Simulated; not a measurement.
System: TeO2 (P2₁2₁2₁, No. 19). Method: PBE-D4 (PAW).

Numerical settings: plane-wave cutoff 500 eV, scalar-relativistic PAW data made under PBE.

Computed at the level's own relaxed cell.

Question: Predict the equilibrium volume per atom.

Answer: 
* **equilibrium volume per atom**: 15.16 Å³/atom

Spin–orbit coupling is not included.
